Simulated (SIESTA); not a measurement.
Checking a run of SIESTA on a (001) slab of CaMg6Mn (cut from a parent of space group no. 38; 16 atoms in the cell). The aim is a self-consistent single point with DFT, GGA PBE, numerical atomic orbitals DZP, PseudoDojo PBE standard norm-conserving potentials (rewritten from UPF to PSML).

Cell that was meant: a = 5.1162 Å, b = 6.5349 Å, c = 26.3572 Å, α = 90.00°, β = 90.00°, γ = 90.00°.

Part of the input:

```
XC.authors                   PBE
PAO.BasisSize                DZP
PAO.EnergyShift              0.005 Ry
PAO.SplitNorm                0.001
PAO.SplitTailNorm            false
MeshCutoff                   400 Ry
%block kgrid.MonkhorstPack
    3   0   0  0.0
```

The program printed (abridged):

```
reinit: Reading from file input.fdf

reinit: System Name: CaMg6Mn
reinit: System Label: camg6mn

NOTE on units for spin output:
   [... lines left out ...]
initDM: WARNING: atom 10 has a closed-shell and cannot be polarized
initDM: WARNING: atom 11 has a closed-shell and cannot be polarized
initDM: WARNING: atom 12 has a closed-shell and cannot be polarized
initDM: WARNING: atom 13 has a closed-shell and cannot be polarized
initDM: WARNING: atom 14 has a closed-shell and cannot be polarized
DM filled with atomic data (user-defined):

InitMesh: MESH = 64 x 80 x 320 = 1638400
InitMesh: Mesh cutoff (required, used) =   400.000   407.383 Ry

stepf: Fermi-Dirac step function
        iscf     Eharris(eV)        E_KS(eV)     FreeEng(eV)     dDmax    Ef(eV) dHmax(eV)
   scf:    1   -27348.006274   -27401.439923   -27401.760358 49.398434 -2.947972 11.317881
     spin moment: {S} , |S| = {        0.0        0.0    8.09859 }     8.09859
   scf:    2   -27408.157114   -27408.433552   -27408.789457 11.212282 -2.922438  8.088004
     spin moment: {S} , |S| = {        0.0        0.0    7.99849 }     7.99849
   scf:    3   -27396.912068   -27406.409483   -27406.780848  1.821742 -2.992085  9.018818
   [... lines left out ...]
     spin moment: {S} , |S| = {        0.0        0.0    7.78086 }     7.78086
   scf:   31   -27410.118993   -27410.118994   -27410.499668  0.000499 -3.181732  0.000039
     spin moment: {S} , |S| = {        0.0        0.0    7.78107 }     7.78107
   scf:   32   -27410.118995   -27410.118994   -27410.499668  0.000216 -3.181732  0.000025
     spin moment: {S} , |S| = {        0.0        0.0    7.78118 }     7.78118
   scf:   33   -27410.118994   -27410.118994   -27410.499668  0.000045 -3.181731  0.000022
     spin moment: {S} , |S| = {        0.0        0.0    7.78120 }     7.78120
SCF Convergence by DM+H criterion
max |DM_out - DM_in|         :     0.0000447706
max |H_out - H_in|      (eV) :     0.0000218281
SCF cycle converged after 33 iterations

Using DM_out to compute the final energy and forces

siesta: E_KS(eV) =           -27410.1190

siesta: E_KS - E_eggbox =    -27410.1190

siesta: Atomic forces (eV/Ang):
     1    0.000000    0.000000    1.471701
     2    0.000000   -0.000000    0.171689
     3    0.000000   -0.069000   -0.110646
     4   -0.000000    0.069000   -0.110646
     5    0.000000    0.000000    0.111894
     6   -0.000000   -0.092949   -0.081385
     7   -0.000000    0.092949   -0.081385
     8    0.000000    0.000000    0.141032
     9    0.000000   -0.362517   -0.439301
    10   -0.000000    0.362517   -0.439301
   [... lines left out ...]
siesta: FreeEng =    -27410.499668
siesta: Cell volume =        881.232026 Ang**3
siesta:           8.95065863          4.37138812  kBar
   [... lines left out ...]
    13    -0.097086   10.097086   -0.144036  Mg
    14    -0.051158   10.051158   -0.158048  Mg
    15     0.356567   14.643433    4.584507  Mn
    16     0.279361   14.720639    4.481969  Mn
 Total    -0.000000                7.781199

siesta: Electric dipole (a.u.)  =    0.000000    0.000000    0.146243
siesta: Electric dipole (Debye) =    0.000000    0.000000    0.371712
```

Q: Is anything amiss in this input, and did it matter?

A: The run is not sound. The fault is a split norm that is too small. The second zeta is cut where the first orbital's tail holds this norm, and too small a value may not be reachable. To fix it, use the usual split norm. The run converged in 33 iterations without an error; against the sound input the free energy rises by 60.5 meV/atom, the largest force goes from 1.437 to 1.472 eV/Å and the size of the net moment hardly changes (0.48 to 0.49 μB/atom). The full log also holds: “* WARNING: effective split_norm is quite small. Orbitals will be very similar.”.

An input that runs soundly differs in these lines (not the only fix; some lines may just follow from the change or write a value another way):
```diff
-PAO.SplitNorm                0.001
-PAO.SplitTailNorm            false
```

With that input, the run converged in 20 iterations: free energy E − TS -27411.4677 eV; Fermi level (on the code's own zero) -3.19 eV; pressure averaged over the cell with its vacuum 0.93 GPa; largest force (vector length) 1.437 eV/Å; size of the cell's spin moment 7.62 μB (DFT, GGA PBE, numerical atomic orbitals DZP, PseudoDojo PBE standard norm-conserving potentials (rewritten from UPF to PSML)).

On the sound input: the starting cell comes from a database of computed structures (which also holds hypothetical and non-ambient phases and stackings), without a prior relaxation at this level. The slab is cut from that crystal, and its faces are unrelaxed. The magnetic order is the one reached from the typed start; others were not searched systematically. Values carry the incompleteness of an atom-centred basis. Forces in this geometry exceed 1 eV/Å. Without a gap this mesh is coarse (it stands for a supercell whose shortest in-plane vector is 15 Å).
